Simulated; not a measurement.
The reference is GaSb in the zinc blende structure (space group F-43m, No. 216; a = 6.214 Å).

The values are results of PBE/PAW, scalar-relativistic without spin-orbit coupling, earlier PAW set, not measurements.

For the base:

```
Property               Value
-------------------  -------
Lattice parameter a  6.214 Å
```

Perturbation: full substitution Ga → Zn; the structure is relaxed again.

Problem. Predict the new lattice parameter a.

Solution. The lattice parameter a drops by 0.095 Å (6.214 Å → 6.119 Å).

Stability against distortions was not tested. As relaxed here, ZnSb is a hypothetical phase, not in the database extracts checked. The final runs are not spin-polarised. An odd electron count without spin: ZnSb.
